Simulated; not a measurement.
The reference is Re in the hcp (Mg type) structure (space group P6_3/mmc, No. 194; a = 2.776 Å, c = 4.481 Å; relaxed with 0.1 eV smearing). Axes: x lies along a and z along c of the hexagonal cell.

Method: Kohn–Sham DFT with the PBE functional, run with PAW and 420 eV plane waves, no SOC.

For the base:

The shortest interatomic distance is 2.755 Å and the pressure comes out as 0.0 GPa. The band gap is zero.

The change: the cell is stretched by 0.50 % along x with no lateral relaxation, atoms relaxed at fixed cell.

Task: Estimate the effect on the shortest interatomic distance.

Result: The shortest interatomic distance grows by 0.002 Å (2.755 Å → 2.757 Å).

Task: Predict the new energy relative to the base.

Result: The energy increases by 0.7 meV/atom.

Task: What does the calculation give for the pressure after the change?

Result: The pressure (mean of the normal stresses, compression positive) goes from zero to -1.8 GPa.

Task: Estimate the effect on the band gap.

Result: The band gap remains zero.

The cells carry an imposed strain or load. Stability against distortions was not tested. The final runs are not spin-polarised.
